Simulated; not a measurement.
Step 3 of the relaxation of C on the Sn site in orthorhombic SnSe, charge +2: positions (Å) and forces (eV/Å). These are PBE-D3(BJ), PAW (plane waves to 420 eV) values and carry that method's errors. 2×2×2 shifted k-points, no spin polarisation. The relaxation began from host sites, with small random moves.

```
72
Lattice="11.5039 0.0000 0.0000 0.0000 12.5129 0.0000 0.0000 0.0000 13.1432" Properties=species:S:1:pos:R:3:forces:R:3 pbc="T T T"
C      1.6058     0.9764     0.6610    1.4604   -0.0918    0.9902
Sn     4.3747     3.1132     2.5990   -0.0422   -0.0175    0.0104
Sn     7.1371     1.0467     1.7676    0.1250   -0.0046    0.0394
Sn    10.1457     3.1279     3.9468   -0.0231   -0.0064   -0.0167
Se     1.6091     2.9678     2.2067   -0.0359   -0.7856   -0.5299
Se     3.9381     1.0522     0.1247   -1.2469   -0.0778    0.3486
Se     7.3826     3.1247     4.2721   -0.0380    0.0050   -0.0281
Se     9.9077     1.0456     2.0777   -0.1311   -0.0124   -0.0886
Sn     1.3631     1.0462     4.7964    0.0061    0.0012    0.0180
Sn     4.3960     3.1280     6.9982   -0.0310   -0.0228    0.0089
Sn     7.1074     1.0387     6.1491    0.0390   -0.0015   -0.0244
Sn    10.1393     3.1238     8.3391   -0.0202    0.0086   -0.0285
Se     1.6286     3.1318     6.6842   -0.0462   -0.0124   -0.0064
Se     4.1222     1.0403     4.4962    0.0517   -0.0061    0.0027
Se     7.3768     3.1268     8.6505   -0.0335   -0.0040   -0.0171
Se     9.8686     1.0400     6.4582    0.0491    0.0074   -0.0120
Sn     1.3596     1.0409     9.2074    0.0304    0.0175    0.0702
Sn     4.3698     3.1228    11.3804   -0.1160   -0.0138    0.0424
Sn     7.1146     1.0394    10.5276    0.0126    0.0091    0.0091
Sn    10.1726     3.1409    12.7084    0.0507   -0.1315    0.0410
Se     1.6195     3.1390    11.0534   -0.0564    0.0088    0.0563
Se     4.1185     1.0412     8.8768    0.0290    0.0071   -0.0167
Se     7.3872     3.1276    13.0320   -0.0489    0.0071   -0.0182
Se     9.8741     1.0429    10.8395    0.0519    0.0210   -0.0068
Sn     1.3617     5.1938     0.4338    0.0220   -0.0732   -0.0517
Sn     4.3931     7.3007     2.6073   -0.0292   -0.0097    0.0068
Sn     7.1060     5.2119     1.7618    0.0353   -0.0195   -0.0268
Sn    10.1355     7.2963     3.9544   -0.0211    0.0079   -0.0152
Se     1.6346     7.3026     2.3045   -0.0378    0.0069   -0.0036
Se     4.1199     5.2115     0.1128    0.0385    0.0099    0.0141
Se     7.3764     7.2966     4.2683   -0.0288   -0.0010   -0.0123
Se     9.8741     5.2183     2.0765    0.0419   -0.0085   -0.0118
Sn     1.3650     5.1993     4.8020    0.0478    0.0200    0.0224
Sn     4.3982     7.3021     6.9970   -0.0191    0.0099    0.0227
Sn     7.1108     5.2098     6.1464    0.0427    0.0103   -0.0183
Sn    10.1432     7.2958     8.3357   -0.0081    0.0072    0.0079
Se     1.6255     7.3051     6.6650   -0.0798    0.0084   -0.0916
Se     4.1189     5.2055     4.4868   -0.0044   -0.0391   -0.0520
Se     7.3794     7.3013     8.6514   -0.0440   -0.0051   -0.0088
Se     9.8716     5.2096     6.4572    0.0369    0.0001   -0.0235
Sn     1.3640     5.2031     9.1942    0.0131   -0.0690    0.0414
Sn     4.3865     7.3012    11.3732   -0.0239   -0.0083    0.0123
Sn     7.1009     5.2096    10.5282    0.0408    0.0029   -0.0079
Sn    10.1366     7.3082    12.7128   -0.0228   -0.0053   -0.0254
Se     1.6251     7.2981    11.0650   -0.0590    0.0219    0.0696
Se     4.1237     5.2193     8.8646    0.0183    0.0055    0.0347
Se     7.3779     7.2963    13.0273   -0.0299    0.0148   -0.0115
Se     9.8679     5.2178    10.8306    0.0318    0.0179   -0.0157
Sn     1.3651     9.3980     0.4170    0.0350    0.0004   -0.1211
Sn     4.3792    11.4883     2.5995    0.0013    0.0189    0.0024
Sn     7.1137     9.3910     1.7611    0.0201    0.0020   -0.0281
Sn    10.1454    11.4730     3.9578   -0.0256    0.0126   -0.0370
Se     1.6083    11.6516     2.1380    0.0097    1.0026   -0.5557
Se     4.1273     9.3803     0.1108    0.0181    0.0166    0.0197
Se     7.3819    11.4654     4.2682   -0.0228    0.0068   -0.0031
Se     9.8751     9.3798     2.0766    0.0613    0.0120   -0.0083
Sn     1.3675     9.3878     4.8031    0.0245   -0.0257    0.0592
Sn     4.3885    11.4737     6.9955   -0.0230    0.0014    0.0258
Sn     7.1114     9.3809     6.1503    0.0394    0.0009   -0.0242
Sn    10.1413    11.4730     8.3376   -0.0175   -0.0120   -0.0151
Se     1.6282    11.4616     6.6839   -0.0490    0.0156    0.0073
Se     4.1191     9.3959     4.4795   -0.0147    0.0663   -0.0531
Se     7.3820    11.4716     8.6494   -0.0469   -0.0126   -0.0188
Se     9.8713     9.3802     6.4596    0.0415    0.0183   -0.0351
Sn     1.3557     9.4060     9.2075    0.0314    0.1280    0.1179
Sn     4.3766    11.4818    11.3857   -0.1197    0.0230    0.0484
Sn     7.1144     9.3907    10.5309    0.0495    0.0016   -0.0035
Sn    10.1817    11.5125    12.7486    0.0107    0.0229   -0.0406
Se     1.6174    11.5127    11.1061   -0.0561   -0.1496   -0.0611
Se     4.1161     9.3867     8.8780    0.0302    0.0039    0.0220
Se     7.3855    11.4733    13.0323   -0.0274    0.0062   -0.0085
Se     9.8786     9.3960    10.8464    0.0321    0.0302    0.0116
```

The cell's energy here lies 2.24 eV above the relaxed end, reached after 14 steps.
